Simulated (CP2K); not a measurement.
## One base run on Te2Mo3WSe6 (P3m1, 12 atoms in the cell) and variants with one or two settings moved

```
Te2Mo3WSe6
1.0
    3.38095     0.00000     0.00000
   -1.69047     2.92799     0.00000
    0.00000     0.00000    40.64808
Te Mo W Se
2 3 1 6
Direct
  0.66667   0.33333   0.42311
  0.66667   0.33333   0.51617
  0.33333   0.66667   0.09342
  0.66667   0.33333   0.28072
  0.66667   0.33333   0.65911
  0.33333   0.66667   0.46969
  0.33333   0.66667   0.32142
  0.33333   0.66667   0.69981
  0.66667   0.33333   0.05272
  0.66667   0.33333   0.13415
  0.33333   0.66667   0.24002
  0.33333   0.66667   0.61841
```

Base run A: LDA (Pade form), GPW, DZVP-MOLOPT-SR-GTH basis, GTH-PADE potentials (GTH_POTENTIALS) (CP2K), self-consistent single point.

Its settings: CUTOFF = 500 Ry; REL_CUTOFF = 40 Ry; SMEAR/METHOD = FERMI_DIRAC; ELECTRONIC_TEMPERATURE = 1160.45 K; KPOINTS/SCHEME = MONKHORST-PACK 9 9 1; XC_FUNCTIONAL = PADE; Te/BASIS_SET = DZVP-MOLOPT-SR-GTH-q6; Te/POTENTIAL = GTH-PADE-q6; Mo/BASIS_SET = DZVP-MOLOPT-SR-GTH-q14; Mo/POTENTIAL = GTH-PADE-q14; W/BASIS_SET = DZVP-MOLOPT-SR-GTH-q14; W/POTENTIAL = GTH-PADE-q14; Se/BASIS_SET = DZVP-MOLOPT-SR-GTH-q6; Se/POTENTIAL = GTH-PADE-q6; METHOD = GPW; EPS_DEFAULT = 1e-10; NGRIDS = 5; SCF_GUESS = ATOMIC; EPS_SCF = 1e-07; MAX_SCF = 100; MIXING/ALPHA = 0.2 (in all three runs).

The starting cell comes from a database of computed structures (which also holds hypothetical and non-ambient phases and stackings), without a prior relaxation at this level. Spin-orbit coupling is off. Values carry the incompleteness of an atom-centred basis. The cell holds a stack of four layers with a wide vacuum gap, so the pressure is an average over a partly empty cell with unrelaxed layers and doesn't tell how far a bulk crystal is from its equilibrium volume.

A dash stands where there is no value to compare (another energy zero or no entropy term, no result, no spin, no clean gap, or a mesh too coarse for one). 

| run | MIXING/METHOD, MIXING/NBUFFER | pressure (GPa) | largest force (eV/Å) | gap on the mesh (eV) | ending |
|---|---|---|---|---|---|
| A | BROYDEN_MIXING, 12 | -3.87 | 0.601 | 0.583 | converged |
| B | DIRECT_P_MIXING, default | – | – | – | not converged |
| C | KERKER_MIXING, 12 | – | – | – | not converged |

Run B against A: The run ended unconverged after 100 iterations.

Run C against A: The run ended unconverged after 100 iterations.
